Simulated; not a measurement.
Start from ZnSiP$_{2}$ in the chalcopyrite structure (space group I-42d, No. 122; a = 5.3064 Å, c = 10.3798 Å). Axes: x, y, z lie along a, b, c of the conventional cell.

Calculations: LDA, scalar-relativistic without spin-orbit coupling.

For the base:

| Item | Value |
|---|---|
| Gap character | direct at Γ |
| Electron mass | 1.5 mₑ along c, 0.24 mₑ across (at Γ) |

Perturbation: tensor shear ε_xz = +0.80 % (engineering shear γ = 0.0160), atoms relaxed at fixed cell.

Q: What happens to the gap character and electron mass?

A: The gap character is still direct at Γ; the electron mass changes from 1.5 mₑ along c, 0.24 mₑ across (at Γ) to 1.5 mₑ along z, 0.24 mₑ across (at Γ).

The cells carry an imposed strain or load. Masses are band curvatures over ±0.01 Å⁻¹ around the edge. No phonon test of stability was made. Labels are those of the standard path for the cell's own space group.
